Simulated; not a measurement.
## Short convergence ladders for La2PBr2 (P3m1, 5 atoms in the cell)

```
La2PBr2
1.0
    4.24820     0.00000     0.00000
   -2.12410     3.67905     0.00000
    0.00000     0.00000    10.15232
La P Br
2 1 2
Direct
  0.33333   0.66667   0.84427
  0.66667   0.33333   0.16066
  0.00000   0.00000   0.00000
  0.66667   0.33333   0.65640
  0.33333   0.66667   0.34360
```

Base method: PBEsol, default PAW files made with PBE (plane waves).

Base settings: basis.ecutwfc = 420 eV; kpoints.mp_grid.grid = 9 9 4; hamiltonian.xc = pbesol; hamiltonian.pseudopotentials = {kind: paw} (the program's default PAW files); scf.occupations.method = gaussian; scf.occupations.width = 0.1 eV.

The count of work is k-points × plane waves × bands × iterations; it is no time. Core times come from one kind of shared machine, to one figure; runs under 30 s give none.

**The k-point mesh at a smearing width of 0.02 eV**

In this ladder: scf.occupations.width = 0.02 eV.

Only quantities that move along the ladder and can be compared are tabulated.

```tsv
kpoints.mp_grid.grid	free energy less the last step's (meV/atom)	pressure (GPa)	largest difference of a force vector from the last step's (eV/Å)	count of work / last
3 3 2	-11.69	-1.07	0.022	0.037
4 4 2	-3.17	-1.08	0.055	0.033
5 5 2	13.00	-0.98	0.041	0.037
6 6 2	5.30	-0.97	0.007	0.057
7 7 3	1.33	-1.01	0.004	0.065
8 8 3	-0.12	-1.03	0.005	0.071
10 10 4	1.57	-1.02	0.002	0.16
14 14 6	-0.33	-1.02	0.002	0.36
21 21 8	0.00	-1.02	0.000	1.0
```

Coarsest kpoints.mp_grid.grid that holds the forces within 0.02 eV/Å of the last step, with all finer ones: 6 6 2, at 0.057 of the last step's count of work; the step before is off by 0.041 eV/Å.

Coarsest kpoints.mp_grid.grid that holds the free energy within 2 meV/atom of the last step, with all finer ones: 7 7 3, at 0.065 of the last step's count of work; the step before is off by 5.3 meV/atom.

**The width of Fermi-Dirac smearing**

In this ladder: kpoints.mp_grid.grid = 15 15 7; scf.occupations.method = fermi_dirac.

Narrow widths need finer meshes than wide ones, so the last steps can hold mesh noise.

Only quantities that move along the ladder and can be compared are tabulated; pressure and forces are left out, as mesh noise rules them at narrow widths.

```csv
scf.occupations.width,free energy less the last step's (meV/atom),energy extrapolated to zero width less the last step's (meV/atom),core time / last (rough)
1 eV,-819.03,185.67,3
0.5 eV,-151.23,22.47,2
0.3 eV,-48.94,1.61,2
0.2 eV,-20.89,-0.61,1
0.1 eV,-4.32,-0.09,1
0.05 eV,0.00,0.00,1
```

Widest scf.occupations.width that holds the free energy within 5 meV/atom: not settled: the last two steps still differ by 4.3 meV/atom, over half the tolerance, so the ladder does not show it.

Widest scf.occupations.width that holds the energy extrapolated to zero width within 0.5 meV/atom of the last step, with all finer ones: 0.1 eV; the step before is off by 0.61 meV/atom.

The extrapolation to zero width removes most of the smearing's effect on the energy.

**The mesh under tetrahedron occupations**

In this ladder: scf.occupations.method = tetrahedron; scf.occupations.width = default.

Only quantities that move along the ladder and can be compared are tabulated.

```tsv
kpoints.mp_grid.grid	free energy less the last step's (meV/atom)	pressure (GPa)	largest difference of a force vector from the last step's (eV/Å)	count of work / last
4 4 2	-7.67	-1.09	0.028	0.024
5 5 2	1.01	-1.01	0.012	0.030
6 6 2	-2.73	-1.05	0.028	0.041
7 7 3	-2.07	-1.04	0.003	0.057
9 9 4	-0.60	-1.02	0.005	0.12
11 11 4	0.25	-1.02	0.002	0.17
14 14 5	0.03	-1.02	0.001	0.30
21 21 8	0.00	-1.02	0.000	1.0
```

Coarsest kpoints.mp_grid.grid that holds the free energy within 0.5 meV/atom of the last step, with all finer ones: 11 11 4, at 0.17 of the last step's count of work; the step before is off by 0.60 meV/atom.

Coarsest kpoints.mp_grid.grid that holds the pressure within 0.05 GPa of the last step, with all finer ones: 5 5 2, at 0.030 of the last step's count of work; the step before is off by 0.07 GPa.

Coarsest kpoints.mp_grid.grid that holds the forces within 0.01 eV/Å of the last step, with all finer ones: 7 7 3, at 0.057 of the last step's count of work; the step before is off by 0.028 eV/Å.

On the base run: the starting cell comes from a database of computed structures (which also holds hypothetical and non-ambient phases and stackings), without a prior relaxation at this level. Its lattice was rescaled by up to half a per cent. One atom was moved a little off its site on purpose. The program's pressure includes its estimate of the finite-basis (Pulay) stress.

Left out of this page: 2 runs of the series outside the window shown, repeating another row's setting, or not comparable.

Keys are those of the program.
